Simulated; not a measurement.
Ge2Sb2Te5, response to strain

The reference is Ge2Sb2Te5 in the Petrov stacking, with the Ge layers next to the Te–Te gap (space group P-3m1, No. 164; a = 4.234 Å, c = 17.436 Å). The Kooi stacking, with Sb next to the gap, has the same space group and is usually found lower in energy by DFT; it was not run here. Axes: x lies along a and z along c of the hexagonal cell.

Strains are applied to the cell and any free atomic positions relax; under biaxial strain the out-of-plane vector relaxes too.

Method: DFT with PBE-D3(BJ), PAW potentials and a 420 eV plane-wave cutoff, without spin-orbit coupling, earlier PAW set.

Notes on the quantities. pressure: mean of the normal stresses, compression positive.

```csv
case,pressure,space group,shortest interatomic distance
base,0.0 GPa,P-3m1 (No. 164),2.832 Å
"biaxial strain +1.92 %, plane normal [001], relaxed out of plane",-0.9 GPa,P-3m1 (No. 164),2.856 Å
"biaxial strain +3.71 %, plane normal [001], relaxed out of plane",-1.7 GPa,P-3m1 (No. 164),2.878 Å
uniaxial strain ε_yy = +5.78 %,-2.5 GPa,C2/m (No. 12),2.839 Å
uniaxial strain ε_zz = −5.91 %,1.2 GPa,P-3m1 (No. 164),2.813 Å
uniaxial strain ε_zz = +0.18 %,-0.1 GPa,P-3m1 (No. 164),2.833 Å
```

No phonon test of stability was made. All final runs are without spin polarisation. The program warned that a D3 coordination switch lies within reach, so dispersion energies are less smooth here.
